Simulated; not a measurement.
InP (R3m), PBEsol with spin-orbit coupling, rigid bands: Condition of this run: uniaxial stress along [111] of 2 GPa (compression positive) (the target of the relaxation). band gap 0.50 eV, N_c = 3.16e17 cm⁻³ and N_v = 8.98e18 cm⁻³ at 300 K, direction-averaged conductivity masses of 0.0597 mₑ (electrons) and 0.316 mₑ (holes, which under this stress are much lighter along [111] than across it). Take k_BT = 0.02585 eV.

**Question.** What thermal injection velocity √(2k_BT/πm) limits a ballistic channel?

**Answer.** 2.20e7 cm/s for electrons and 9.57e6 cm/s for holes, a ratio of √(m_h/m_e) = 2.30, for dilute carriers and the direction-averaged masses. For holes this is only a mean figure: a channel along [111] injects them faster, one across it more slowly.

**Question.** Find the intrinsic carrier density and the intrinsic Fermi level.

**Answer.** n_i = √(N_c N_v) exp(−E_g/2k_BT) = 1.68e18 × exp(−9.67) = 1.1e14 cm⁻³. The level lies (k_BT/2) ln(N_v/N_c) = 43 meV from mid-gap (positive towards the conduction band). Each 0.1 eV added to the gap lowers n_i by a factor of 6.9.

Rigid, parabolic bands with the computed gap, which PBEsol puts far too low for InP, so that the real n_i is smaller by orders of magnitude; masses take one relaxation time for all states.
